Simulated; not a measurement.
Start from BN (space group P6_3/mmc, No. 194; layered, stacked along the Cartesian z axis).

```yaml
crystal:
  lattice:
    - [2.50046, 0.00000, 0.00000]
    - [-1.25023, 2.16546, 0.00000]
    - [0.00000, 0.00000, 6.41169]
  atoms:
    - { symbol: B, position: [0.66667, 0.33333, 0.25000] }
    - { symbol: B, position: [0.33333, 0.66667, 0.75000] }
    - { symbol: N, position: [0.33333, 0.66667, 0.25000] }
    - { symbol: N, position: [0.66667, 0.33333, 0.75000] }
```

Cartesian axes are those of the cell as printed.

Calculations: PBEsol-D3(BJ), PAW, 420 eV (spin-orbit coupling left out).

Modification: an isotropic linear strain of +1.80 %, atoms relaxed at fixed cell.

Q: Predict the stress tensor and what it implies for the stiffness.

A: Stress of the strained cell less that of the base (GPa, compression positive):
```
 -18.29    0.00    0.00
   0.00  -18.29    0.00
   0.00    0.00   -0.55
```

Then B = −ΔP/(ΔV/V₀) with ΔV/V₀ = 0.0550 gives secant stiffness values (nonlinear terms included at this strain): B (at held cell shape, above the free-shape value) ≈ 225 GPa.

As a check, the harmonic strain energy −½ V₀ Δσ:ε is 18 meV/atom; the computed energy rise is 19 meV/atom.

No phonon test of stability was made.
